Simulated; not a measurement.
Surface energy of the (322) surface of fcc Pb in its 1x1 cell, outermost plane spacing 0.61 Å in the ideal cut, worked from total energies, which count from the potentials' own zero.

All values below come from PBE (plane waves to 420 eV, PAW).

Model: 18-atom slab, 10.4 Å thick at the start (thin: gaps and levels are the slab's own), 11x3x1 mesh, Fermi-Dirac 0.1 eV, dipole correction, all atoms relaxed; held to the start's symmetry, so lower structures may exist; no spin, no spin-orbit, no U.

```tsv
quantity	value
slab, Pb18	-214313.5359 eV
bulk cell, Pb, on the slab's in-plane mesh	-11906.4126 eV
area of one face	52.339 Å²
```

Question: What surface energy follows, as the mean over the slab's two faces?

Answer: the slab holds N = 18 bulk cells, so E(slab) − N·E(bulk) = 1.891 eV. Divided by 2A = 104.68 Å² this is 18.1 meV/Å², and with 1 eV/Å² = 16.02 J/m², γ = 0.29 J/m².
